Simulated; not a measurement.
Al vacancy + N vacancy in wurtzite AlN

Computed with PBE, PAW (plane waves to 420 eV). A supercell of 192 sites (4×2×3 repeats of a cell of 8 atoms) was used; the energies come from a 2×2×1 shifted sampling of its zone. Sites at the start: the Al site; N 1.90 Å away. Energies of charged states are corrected for periodic images (point charge plus alignment at distant sites). Dielectric constants: PBE linear response of the host. Host gap at this level: 4.03 eV. These values are not converged in cell size to better than tenths of an eV. The semilocal functional narrows the gap, so deep levels can fall outside it. Spin–orbit coupling is left out. Each state is the lowest found from its start.

Formation energies E_f are given with the Fermi level at the valence-band maximum. Chemical conditions: Al-rich (Δμ(Al) = 0.00 eV, Δμ(N) = -2.74 eV; only phases computed here count, gases as isolated molecules at 0 K); N-rich (Δμ(Al) = -2.74 eV, Δμ(N) = 0.00 eV; only phases computed here count, gases as isolated molecules at 0 K). Reference phases: Al: fcc Al, N: N2 molecule in a box.

The name describes the start.

Charges with a result: +1, 0, −1. Others weren't obtained, and one of them could lie lower, also by skipping a charge.

```tsv
charge	moment (μB)	largest move off a lattice site (Å)	image correction with alignment (eV)	E_f, Al-rich (eV)	E_f, N-rich (eV)	above the lowest spin state (eV)
+1	1.0	0.66	0.01	6.24	6.24	0.00
+1	1.0	0.66	0.01	6.24	6.24	0.00
0†	not spin-polarised	0.66	0.25	7.53	7.53	0.00
0	2.0	0.20	0.00	7.76	7.76	0.23
−1	1.0	0.30	0.30	8.87	8.87	0.00
−1	1.0	0.30	0.30	8.87	8.87	0.00
```

† Not settled in this cell, so no level is given: charge 0: a correction of 0.25 eV for the charge's moments that the other states lack. The 0.23 eV between the two neutral spin states is as large as this correction, so its size isn't settled either.

Starting moments that weren't kept: charge +1 began with 3 μB and ended with 1.0; charge −1 began with 3 μB and ended with 1.0.

Flagged in the runs: a host whose relaxation on this sampling wasn't shown to rest.

All states together cost about 7 core-hours (a rough figure).
